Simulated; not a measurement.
Take an 8-atom supercell of AlRu in the CsCl type structure (space group Pm-3m, No. 221; a = 2.9825 Å) at its relaxed geometry as the base.

Calculations: r2SCAN (PAW, scalar-relativistic without spin-orbit coupling).

One neutral defect a cell, atoms relaxed at fixed cell.

One change was made to it. Results:

```csv
quantity,base,after
largest displacement of a host atom from its site in the perfect cell,–,0.00 Å
pressure,0.0 GPa,-4.9 GPa
```

**Question.** Name the change that was made.
A) Al vacancy
B) Ru interstitial (started 1.49 Å from the nearest host atom)
C) Sb on a Ru site
D) Ru vacancy

**Answer.** D, Ru vacancy. For comparison, the largest displacement of a host atom from its site in the perfect cell in the other runs: Al vacancy gives 0.31 Å; Sb on a Ru site gives 0.39 Å; Ru interstitial (started 1.49 Å from the nearest host atom) gives 1.09 Å.

In so small a cell the defect repeats every few ångströms: this is an ordered compound, not a dilute defect. With either vacancy, or with Sb on a Ru site, every host atom's perfect site lies midway between two defects, so the forces on it cancel there by symmetry. All runs started with the atoms slightly rattled off these sites. Only with the Ru vacancy did they settle back; with the Al vacancy and with Sb they moved away and broke the symmetry. The 0.00 Å therefore doesn't carry over to a dilute vacancy, whose neighbours are free to relax. The final runs are not spin-polarised.
